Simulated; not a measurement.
# C/BN (001) superlattice on C, mixed-cation interfaces in a 2x1 pattern

A (001) superlattice of 6 double layers of C and 6 of BN (both in the zinc blende type), in-plane lattice that of C; at each interface one plane holds the two cations half and half, in a 2x1 pattern; the cell holds B12C24N12. Offsets are the edge of BN less that of C.

Methods: PBE (plane waves to 420 eV, PAW); HSE06 (plane waves to 420 eV, PAW). Geometries and values that name no level are of the first. Scalar-relativistic, without spin–orbit coupling; PBE gaps are too small against experiment. Its k-point mesh 5×9×1, Fermi–Dirac width 0.01 eV. HSE06 ran on meshes of its own (8×8×6); its edges and gaps are taken over the mesh and over extra points off it, mostly where PBE has its edges.

```
Property                                                                         Result
------------------------------------------------------------------  -------------------
period                                                                          21.68 Å
in-plane lattice vector                                                         5.051 Å
PBE gap of the superlattice over the mesh and listed points off it              2.15 eV
valence offset, BN less C (PBE)                                                -2.32 eV
conduction offset, BN less C (PBE)                                             -2.15 eV
alignment (PBE)                                                     type II (staggered)
valence offset, BN less C (HSE06 edges on the PBE line-up)                     -2.56 eV
conduction offset, BN less C (HSE06 edges on the PBE line-up)                  -2.23 eV
alignment (HSE06 edges on the PBE line-up)                          type II (staggered)
```

```yaml
crystal:
  lattice:
    - [5.05093, 0.00000, 0.00000]
    - [0.00000, 2.52547, 0.00000]
    - [0.00000, 0.00000, 21.68071]
  atoms:
    - { symbol: B, position: [0.00000, 0.00000, 0.99749] }
    - { symbol: C, position: [0.50000, 0.00000, 0.00124] }
    - { symbol: C, position: [0.25366, 0.00000, 0.04050] }
    - { symbol: C, position: [0.74634, 0.00000, 0.04050] }
    - { symbol: C, position: [0.25320, 0.50000, 0.08177] }
    - { symbol: C, position: [0.74680, 0.50000, 0.08177] }
    - { symbol: C, position: [0.00000, 0.50000, 0.12233] }
    - { symbol: C, position: [0.50000, 0.50000, 0.12357] }
    - { symbol: C, position: [0.00000, 0.00000, 0.16372] }
    - { symbol: C, position: [0.50000, 0.00000, 0.16452] }
    - { symbol: C, position: [0.24938, 0.00000, 0.20531] }
    - { symbol: C, position: [0.75062, 0.00000, 0.20531] }
    - { symbol: C, position: [0.24934, 0.50000, 0.24650] }
    - { symbol: C, position: [0.75066, 0.50000, 0.24650] }
    - { symbol: C, position: [0.00000, 0.50000, 0.28793] }
    - { symbol: C, position: [0.50000, 0.50000, 0.28744] }
    - { symbol: C, position: [0.00000, 0.00000, 0.32922] }
    - { symbol: C, position: [0.50000, 0.00000, 0.32854] }
    - { symbol: C, position: [0.25239, 0.00000, 0.37004] }
    - { symbol: C, position: [0.74761, 0.00000, 0.37004] }
    - { symbol: C, position: [0.24938, 0.50000, 0.41128] }
    - { symbol: C, position: [0.75062, 0.50000, 0.41128] }
    - { symbol: C, position: [0.00000, 0.50000, 0.45148] }
    - { symbol: C, position: [0.50000, 0.50000, 0.45340] }
    - { symbol: B, position: [0.00000, 0.00000, 0.49285] }
    - { symbol: C, position: [0.50000, 0.00000, 0.49484] }
    - { symbol: N, position: [0.25812, 0.00000, 0.53654] }
    - { symbol: N, position: [0.74188, 0.00000, 0.53654] }
    - { symbol: B, position: [0.25429, 0.50000, 0.57818] }
    - { symbol: B, position: [0.74571, 0.50000, 0.57818] }
    - { symbol: N, position: [0.00000, 0.50000, 0.61923] }
    - { symbol: N, position: [0.50000, 0.50000, 0.62121] }
    - { symbol: B, position: [0.00000, 0.00000, 0.66183] }
    - { symbol: B, position: [0.50000, 0.00000, 0.66282] }
    - { symbol: N, position: [0.24893, 0.00000, 0.70435] }
    - { symbol: N, position: [0.75107, 0.00000, 0.70435] }
    - { symbol: B, position: [0.24932, 0.50000, 0.74645] }
    - { symbol: B, position: [0.75068, 0.50000, 0.74645] }
    - { symbol: N, position: [0.00000, 0.50000, 0.78877] }
    - { symbol: N, position: [0.50000, 0.50000, 0.78819] }
    - { symbol: B, position: [0.00000, 0.00000, 0.83085] }
    - { symbol: B, position: [0.50000, 0.00000, 0.83030] }
    - { symbol: N, position: [0.25255, 0.00000, 0.87260] }
    - { symbol: N, position: [0.74745, 0.00000, 0.87260] }
    - { symbol: B, position: [0.24641, 0.50000, 0.91469] }
    - { symbol: B, position: [0.75359, 0.50000, 0.91469] }
    - { symbol: N, position: [0.00000, 0.50000, 0.95457] }
    - { symbol: N, position: [0.50000, 0.50000, 0.95820] }
```
